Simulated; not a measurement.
Consider the surface energy of the Mo(110) slab, the mean of its two faces. Reaction: 11 Mo (bcc) → cell A.

A: a slab of Mo (bcc, Im-3m) cut along (110), 11 atoms, oblique cell of 3.16 × 2.74 Å (7.1 Å²), symmetry Cmmm within 0.02 Å, 22.2 Å thick under 16 Å of vacuum, in-plane vectors held at the crystal's; planes from bottom to top: Mo × 11; all atoms within 0.5 Å of the crystal's sites, in a cell too small to show a reconstruction; spin state with PBE: run without spin.

Setting: static, neutral cells (PAW) whose structures rest at the PBE level. The program runs with its default PAW set. Other levels take these structures. The lattices are those relaxed with PBE, so at other levels the solids can be strained, which can shift their surface energies. No value here holds a dispersion term: those computed with PBE (D3(BJ)) and r2SCAN (D4) are taken off, and the other levels ran without one. The PAW files were made for PBE and serve at the other functionals too. Space groups of crystals are read within 0.01 Å.

Measured surface energy, not of this face alone: 2.90 J/m² (average face, approximate extrapolation to 0 K; as tabulated in arXiv:mtrl-th/9602003). It is no value for one ideal face, so it sets the scale and ranks no level.

**Question.** What do the levels (PBE, LDA, PBEsol, RPBE, r2SCAN) give beside the measured value?

**Answer.** 
```csv
Level,computed (J/m²),computed less measured
PBE,2.82,-0.08
LDA,3.22,0.32
PBEsol,3.13,0.23
RPBE,2.64,-0.26
r2SCAN,3.03,0.13
```

The levels shown span 0.58 J/m², from RPBE (2.64) to LDA (3.22).
